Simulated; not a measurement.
A structure of Ni 3C slid on a slip plane (started ferromagnetic) off equilibrium:

```xyz
9
Lattice="2.4895 0.0000 0.0000 -1.2447 2.1560 0.0000 0.0000 2.5153 18.2939" Properties=species:S:1:pos:R:3 pbc="T T T"
Ni     0.0000     0.0000     0.0000
Ni     0.0000     1.4373     2.0326
Ni     0.0000     2.8746     4.0653
Ni     0.0000     0.0000     6.0980
Ni     0.0000     1.4373     8.1306
Ni     0.0000     2.8746    10.1633
Ni     0.0000     0.0000    12.1959
Ni     0.0000     1.4373    14.2286
Ni     0.0000     2.8746    16.2612
```
Starting moments (μB, in the order of the record's atoms Ni Ni Ni Ni Ni Ni Ni Ni Ni): 0.7 0.7 0.7 0.7 0.7 0.7 0.7 0.7 0.7.

All values below come from PBE (plane waves to 420 eV, PAW). Scalar-relativistic, without spin–orbit coupling. Its k-point mesh 27×27×5, Fermi–Dirac width 0.1 eV.

Task: What forces act on the atoms (eV/Å, in the order given)?

Result: 
```csv
atom,Fx,Fy,Fz
Ni1,0.000,-0.600,2.465
Ni2,0.000,-0.017,0.027
Ni3,0.000,-0.010,0.009
Ni4,0.000,0.000,-0.003
Ni5,0.000,0.000,0.000
Ni6,0.000,0.000,0.003
Ni7,0.000,0.010,-0.009
Ni8,0.000,0.017,-0.027
Ni9,0.000,0.600,-2.465
```
